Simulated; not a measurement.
Results of PBEsol (PAW) for CoCl₂ (P-3m1, No. 164; start mp-1120788; another space group than a measured phase of this formula).

Numerical settings: plane-wave cutoff 500 eV, 18×18×1 k mesh (along the axes of the cell as run), Fermi–Dirac smearing 0.05 eV, spin-polarised start, scalar-relativistic PAW data made under PBE.

Cell (relaxed at this level):

```yaml
crystal:
  lattice:
    - [3.42056, 0.00000, 0.00000]
    - [-1.71028, 2.96229, 0.00000]
    - [0.00000, 0.00000, 16.44702]
  atoms:
    - { symbol: Co, position: [0.00000, 0.00000, 0.00000] }
    - { symbol: Cl, position: [0.66667, 0.33333, 0.91879] }
    - { symbol: Cl, position: [0.33333, 0.66667, 0.08121] }
```

### Question
Estimate the magnetic moment (largest site, within a sphere) that the calculation returns.

### Answer

- magnetic moment (largest site, within a sphere) = 2.46 μB

Note: the magnetic order (ferromagnetic, one Co per cell) was assumed, not searched for or taken from measurement; the relaxation could not lower the start's symmetry, so the cell can be a saddle point above a distorted one; the layers lie 16.4 Å apart, so this is in effect an isolated monolayer with vacuum, and the c axis is no prediction of the layer spacing in bulk CoCl₂.

Moments are spin moments.

Static lattice: no zero-point or thermal effects.

Computing time: very roughly 90 core-seconds.

A start named mp-… is a Materials Project structure, which can be a computed phase never made.
